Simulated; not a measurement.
## A self-consistent single point of NiO (R3m, 4 atoms in the cell) with the unnamed code

Computed with PBEsol, PAW files made with PBE (plane waves; the unnamed code).

The input file:

Unnamed-code input:
```yaml
# NiO
crystal:
  lattice:
    - [4.159100, 2.079550, 2.079550]
    - [2.079550, 4.159100, 2.079550]
    - [2.079550, 2.079550, 4.159100]
  atoms:
    - { symbol: Ni, position: [0.003470, 0.003470, 0.003470], spin: 2.0 }
    - { symbol: Ni, position: [0.500000, 0.500000, 0.500000], spin: -2.0 }
    - { symbol: O, position: [0.250000, 0.250000, 0.250000] }
    - { symbol: O, position: [0.750000, 0.750000, 0.750000] }
basis:
  ecutwfc: 420.0
kpoints:
  mp_grid: { grid: [8, 8, 8] }
hamiltonian:
  xc: pbesol
  pseudopotentials: { paw: { folder: ./paw }, kind: paw }
magnetization:
  spin_polarized: true
scf:
  occupations: { method: fermi_dirac, width: 0.01 }
output:
  forces: true
  eigenvalues: true
  stress: true
```

Output, abridged:

```
WARN dft: RAYON_NUM_THREADS=1 ignored (pool sized by the plan → 1); use --threads N
basis.fft_grid_basis auto: the FFT boxes are laid along the combinations [[1, 0, -1], [0, 1, -1], [0, 0, 1]] of the cell's own vectors, 2.941, 2.941 and 5.094 …
Pseudopotentials: kind: paw
Pseudopotential: Ni, paw, valence charge 18
Pseudopotential: O, paw, valence charge 6
Crystal: 4 atoms, lattice volume = 35.972 Å³
Basis set: ecut = 420 eV, 683 PW (Γ), FFT grids on a1−a3, a2−a3, a3, exchange–correlation on 40×40×72 points (8 copies of the dense FFT grid, shifted against one another)
Bands: 32, of which v1, the nominal top of the filled ones, is band 24 counted from 1 (23 counted from 0)
Symmetry: 6 space group operations
Space group: R3m (ITA 160), of the structure as read, at distance tolerance 3.3e-5 Å
Magnetic group: BNS 160.65 (UNI 1295), of the structure as read, at distance tolerance 3.3e-5 Å
k-points: 65 of 512 (time reversal used)
PAW frozen core: Ni, regenerated for the run's functional, and the local potential with it
PAW frozen core: O, regenerated for the run's functional, and the local potential with it
Initial density: superposition of atomic densities (chi_scale 0.1, normalization cell, long waves kept (reshape's long-wave potential 0.01 eV rms))
Starting moments: Σ|m| = 4 μB on 2 of 4 sites
Starting magnetic order: compensated ferrimagnet; no operation exchanges its spin sublattices
Initial wavefunctions: pseudopotential atomic-orbital guess
Eigensolver: davidson
Functional: x = pbesol(κ = 0.804, μ = 0.12345679012345678), c = pbesol(β = 0.046)
SCF iter   1: F=—  HF=-12727.393855 eV  |F-HF|=—  |Δ(HF+E_count)|=         —  Δρ=1.60e-1 (↑1.60e-1 ↓1.60e-1)  dr2=1.54e1  dr2_m=3.57e0  M=0.003 μB ∫|m|=2.015 μB  β_m=0.30  ethr=3.10e-3  ⟨swp⟩=5.0  Hψ=15159  notcnv=0
Mixer restart at iter 1: flushing history
all-band conjugate gradients solve this SCF's bands
preconditioner: auto → Kerker (q_TF=auto, 2.863 Å⁻¹)
spin=Collinear: Kerker preconditioning applied to the charge; magnetization (m = ρ↑ − ρ↓) channel mixes plain (no charge-response kernel on spin).
SCF iter   2: F=—  HF=-12728.159422 eV  |F-HF|=—  |Δ(HF+E_count)|=   7.66e-1  Δρ=5.66e-2 (↑5.66e-2 ↓5.65e-2)  dr2=1.42e0  dr2_m=5.57e-1  M=0.000 μB ∫|m|=2.649 μB  β_m=0.36  ethr=3.10e-3  ⟨swp⟩=3.0  Hψ=9403  notcnv=0  defer=431
preconditioner: auto → none
SCF iter   3: F=—  HF=-12728.771167 eV  |F-HF|=—  |Δ(HF+E_count)|=   6.12e-1  Δρ=2.80e-2 (↑2.80e-2 ↓2.80e-2)  dr2=3.11e-1  dr2_m=1.28e-1  M=0.000 μB ∫|m|=2.763 μB  β_m=0.55  ethr=2.96e-3  ⟨swp⟩=2.0  Hψ=5814  notcnv=0  defer=438
SCF iter   4: F=—  HF=-12729.100490 eV  |F-HF|=—  |Δ(HF+E_count)|=   3.29e-1  Δρ=1.65e-2 (↑1.58e-2 ↓1.65e-2)  dr2=3.02e-1  dr2_m=1.07e-2  M=0.000 μB ∫|m|=2.896 μB  β_m=0.44  ethr=6.48e-4  ⟨swp⟩=3.0  Hψ=7023  notcnv=0  defer=438
SCF iter   5: F=—  HF=-12729.057227 eV  |F-HF|=—  |Δ(HF+E_count)|=   4.33e-2  Δρ=9.14e-3 (↑9.14e-3 ↓8.49e-3)  dr2=4.13e-2  dr2_m=8.58e-3  M=0.000 μB ∫|m|=2.899 μB  β_m=0.57  ethr=6.30e-4  ⟨swp⟩=2.0  Hψ=5786  notcnv=0  defer=442
SCF iter   6: F=—  HF=-12729.057038 eV  |F-HF|=—  |Δ(HF+E_count)|=   1.89e-4  Δρ=2.62e-3 (↑2.05e-3 ↓2.62e-3)  dr2=4.08e-3  dr2_m=3.18e-4  M=0.000 μB ∫|m|=2.903 μB  β_m=0.55  ethr=8.61e-5  ⟨swp⟩=3.6  Hψ=7580  notcnv=0  defer=442
SCF iter   7: F=—  HF=-12729.057649 eV  |F-HF|=—  |Δ(HF+E_count)|=   6.11e-4  Δρ=3.87e-3 (↑2.60e-3 ↓3.87e-3)  dr2=1.16e-2  dr2_m=2.18e-4  M=0.000 μB ∫|m|=2.901 μB  β_m=0.55  ethr=8.50e-6  ⟨swp⟩=2.9  Hψ=8185  notcnv=0  defer=442
SCF iter   8: F=—  HF=-12729.057080 eV  |F-HF|=—  |Δ(HF+E_count)|=   5.69e-4  Δρ=1.49e-3 (↑1.49e-3 ↓8.37e-4)  dr2=1.46e-3  dr2_m=5.14e-5  M=0.000 μB ∫|m|=2.902 μB  β_m=0.46  ethr=8.50e-6  ⟨swp⟩=2.8  Hψ=7214  notcnv=0  defer=444
SCF iter   9: F=—  HF=-12729.057210 eV  |F-HF|=—  |Δ(HF+E_count)|=   1.30e-4  Δρ=1.73e-4 (↑1.35e-4 ↓1.73e-4)  dr2=1.43e-5  dr2_m=3.61e-6  M=0.000 μB ∫|m|=2.903 μB  β_m=0.63  ethr=3.03e-6  ⟨swp⟩=2.4  Hψ=6059  notcnv=0  defer=444
SCF iter  10: F=—  HF=-12729.057241 eV  |F-HF|=—  |Δ(HF+E_count)|=   3.09e-5  Δρ=1.10e-4 (↑1.09e-4 ↓1.10e-4)  dr2=1.02e-5  dr2_m=8.18e-7  M=0.000 μB ∫|m|=2.902 μB  β_m=0.74  ethr=2.97e-8  ⟨swp⟩=2.4  Hψ=6292  notcnv=0  defer=444
SCF iter  11: F=—  HF=-12729.057247 eV  |F-HF|=—  |Δ(HF+E_count)|=   6.22e-6  Δρ=1.18e-4 (↑1.18e-4 ↓1.15e-4)  dr2=1.02e-5  dr2_m=9.33e-7  M=0.000 μB ∫|m|=2.903 μB  β_m=0.55  ethr=2.12e-8  ⟨swp⟩=2.5  Hψ=6865  notcnv=0  defer=444
SCF iter  12: F=—  HF=-12729.057245 eV  |F-HF|=—  |Δ(HF+E_count)|=   1.74e-6  Δρ=4.86e-5 (↑4.86e-5 ↓4.81e-5)  dr2=1.68e-6  dr2_m=1.75e-7  M=0.000 μB ∫|m|=2.903 μB  β_m=0.78  ethr=2.12e-8  ⟨swp⟩=1.0  Hψ=4160  notcnv=0  defer=444
SCF iter  13: F=—  HF=-12729.057245 eV  |F-HF|=—  |Δ(HF+E_count)|=   3.23e-7  Δρ=1.16e-5 (↑1.16e-5 ↓1.01e-5)  dr2=1.10e-7  dr2_m=4.85e-9  M=0.000 μB ∫|m|=2.903 μB  β_m=0.54  ethr=3.51e-9  ⟨swp⟩=1.5  Hψ=4781  notcnv=0  defer=444
SCF iter  14: F=-12729.057245 eV  HF=-12729.057245 eV  |F-HF|=2.67e-9  |Δ(HF+E_count)|=   2.04e-8  Δρ=2.46e-6 (↑1.21e-6 ↓2.46e-6)  dr2=3.13e-9  dr2_m=3.98e-10  M=0.000 μB ∫|m|=2.903 μB  ethr=2.08e-10  ⟨swp⟩=7.6  Hψ=18755  notcnv=0
SCF 1 converged in 14 iterations: F = -12729.057245 eV  dr2 = 3.13e-9
SCF converged after 14 iterations
Magnetization: 0.0000 μB (24.0000 up, 24.0000 down)
Absolute magnetization: 2.8983 μB (∫|ρ↑−ρ↓|, with the PAW one-centre terms)
Spin contamination: 1.4263 ħ² per cell (⟨S²⟩ above its minimum at these occupations)
Per-site moments (μB) at R_I (Å): [(1.3042886596607097, 0.8460754827102256), (-1.307048003703834, 0.8578143749999997), (-0.01398322663783456, 0.8578143749999999), (0.013489624460321623, 0.8460754827102256)]
Free energy (F): -12729.057245 eV
Harris-Foulkes:  -12729.057245 eV  (|F-HF|=2.67e-9)
Internal energy: -12729.057245 eV  (E = F + TS)
E sigma→0 (E₀):  -12729.057245 eV
Fermi energy:    14.295477 eV
--- Per-component energies (eV) ---
  E_band       = -652.653531
  E_kinetic    = 1002.953890
  E_local      = -6546.188687  (includes V_loc(G=0)·N_el)
  E_nonlocal   = -114.591562
  E_hartree    = 3377.517641
  E_xc         = -360.823891
  E_vxc        = -465.770949  (∫ρ·V_xc dr)
  E_paw        = -3561.215579  (= ΣΔE_a)
  E_vpaw       = -1284.097923  (= ΣTr[D̂ρ^β])
  E_aug_tail   = 0.003409  (compensation charges beyond the density's cutoff)
  E_ewald      = -6527.177622
  E_core_change = 0.465154  (= ΣΔE_core)
  E_smearing   = -0.000000  (= −TS)
  E_closure    = 0.000000  (closes the sum)
  Σ components = -12729.057245   (vs F -12729.057245, Δ=0.00e0)
--- Forces (eV/Å), atoms counted from 1 ---
  atom   1  Ni    -0.28179448    -0.28179448    -0.28179448
  atom   2  Ni     0.17021089     0.17021089     0.17021089
  atom   3  O      0.04576539     0.04576539     0.04576539
  atom   4  O      0.06581926     0.06581926     0.06581926
  max |Σ_I F_I| component: 1.06e-6 eV/Å
--- Stress (GPa, compression-positive) ---
       -5.649834      -0.360279      -0.360279
       -0.360279      -5.649834      -0.360279
       -0.360279      -0.360279      -5.649834
  P = ⅓ Tr σ = -5.6498 GPa (-56.498 kbar)
  The stress holds the Pulay correction. Without it, at fixed plane waves, as pw.x and ABINIT print it: P = -6.1603 GPa
--- Band table (eV; the first three rows and the last of 130) ---
  k-point 0 ↑: bands = ["-89.5181", "-87.8389", "-50.0709", "-50.0474", "-50.0474", "-48.4312", "-48.4106", "-48.4106", "-5.9863", "-4.4714", "6.0663", "8.7450", "8.7450", "11.4176", "11.4469", "11.4469", "12.0320", "12.0320", "12.1580", "12.3526", [...]
  k-point 1 ↑: bands = ["-89.5178", "-87.8385", "-50.0704", "-50.0511", "-50.0483", "-48.4307", "-48.4147", "-48.4116", "-5.8198", "-4.4434", "6.3431", "8.6296", "8.7867", "10.0826", "10.8257", "10.8823", "12.0671", "12.3576", "12.4126", "12.5696", [...]
  k-point 2 ↑: bands = ["-89.5171", "-87.8378", "-50.0691", "-50.0599", "-50.0506", "-48.4294", "-48.4245", "-48.4141", "-5.3894", "-4.3698", "7.0277", "8.1434", "8.5829", "8.8757", "9.9534", "10.2193", "12.0027", "12.5263", "12.6643", "12.9466", [...]
  k-point 64 ↓: bands = ["-89.5129", "-87.8439", "-50.0702", "-50.0397", "-50.0397", "-48.4345", "-48.4168", "-48.4168", "-5.4528", "-5.1448", "8.0814", "8.3400", "9.2822", "9.2822", "10.0190", "10.0190", "12.1663", "12.1663", "12.5470", "13.1315", [...]
```

The run converged in 14 iterations.

The starting cell has typed, rounded lattice constants, without a prior relaxation at this level. Its lattice was rescaled by up to half a per cent. One atom was moved a little off its site on purpose. The magnetic order is the one reached from the typed start; others were not searched systematically. With a pressure of about -6 GPa the cell is away from its equilibrium volume at this level. The unnamed code's pressure includes its estimate of the finite-basis (Pulay) stress. Without the estimate this run gives -6.16 GPa.
